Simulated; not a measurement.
The reference is BaHfO₃ in the cubic perovskite structure (space group Pm-3m, No. 221; a = 4.158 Å). Axes: x, y, z lie along the cube axes.

One thing is altered: the cell is stretched by 0.80 % along z with no lateral relaxation, atoms relaxed at fixed cell.

Levels (PAW): PBEsol (420 eV, without spin-orbit coupling); r2SCAN (500 eV, scalar-relativistic without spin-orbit coupling); HSE06 (420 eV, scalar-relativistic without spin-orbit coupling).

At the geometry relaxed with PBEsol, these levels gave the following band gaps, in shuffled order: (a) 4.18 eV, (b) 5.17 eV, (c) 3.54 eV.

Task: Match each gap to its level.

Result: (a) r2SCAN; (b) HSE06; (c) PBEsol.

Single points use the geometry relaxed with PBEsol. HSE06 was sampled on its mesh, a few special points and the semilocal edge points, so its gap is an upper bound. Spin-orbit coupling, missing from the scalar runs, can matter with Hf. The cells carry an imposed strain or load. Stability against distortions was not tested. The base started in P4mm and relaxed to Pm-3m at this level.
